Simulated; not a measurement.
PbTiO3, response to strain

Start from PbTiO3 in the cubic perovskite structure (space group Pm-3m, No. 221).

```yaml
crystal:
  lattice:
    - [3.93504, 0.00000, 0.00000]
    - [0.00000, 3.93504, 0.00000]
    - [0.00000, 0.00000, 3.93504]
  atoms:
    - { symbol: Pb, position: [0.00000, 0.00000, 0.00000] }
    - { symbol: Ti, position: [0.50000, 0.50000, 0.50000] }
    - { symbol: O, position: [0.00000, 0.50000, 0.50000] }
    - { symbol: O, position: [0.50000, 0.50000, 0.00000] }
    - { symbol: O, position: [0.50000, 0.00000, 0.50000] }
```

Cartesian axes are those of the cell as printed.

Strains are applied to the cell and any free atomic positions relax; under biaxial strain the out-of-plane vector relaxes too.

Computed with r2SCAN/PAW, no spin-orbit coupling.

```tsv
change	smallest direct gap	band gap	volume per atom	space group
base	1.92 eV	1.92 eV	12.19 Å³	Pm-3m (No. 221)
biaxial strain +1.24 %, plane normal [001], relaxed out of plane	1.85 eV	1.84 eV	12.37 Å³	P4/mmm (No. 123)
biaxial strain +3.87 %, plane normal [110], relaxed out of plane	1.84 eV	1.77 eV	12.80 Å³	Cmmm (No. 65)
isotropic strain −1.05 %	–	1.88 eV	11.81 Å³	Pm-3m (No. 221)
isotropic strain −0.68 %	–	1.89 eV	11.94 Å³	Pm-3m (No. 221)
isotropic strain +0.43 %	1.94 eV	1.93 eV	12.34 Å³	Pm-3m (No. 221)
isotropic strain +1.20 %	1.96 eV	1.96 eV	12.63 Å³	Pm-3m (No. 221)
uniaxial strain ε_yy = −0.35 %	1.90 eV	1.90 eV	12.14 Å³	P4/mmm (No. 123)
uniaxial strain ε_zz = −1.19 %	1.85 eV	1.85 eV	12.04 Å³	P4/mmm (No. 123)
```

With Pb present, leaving out spin-orbit coupling can change the band edges. Whether these cells are dynamically stable was not tested. The final runs are not spin-polarised. Many cubic perovskites are stable only at high temperature; tilts and polar distortions were not tested. This is not the structure that PbTiO3 has at room temperature and ambient pressure.
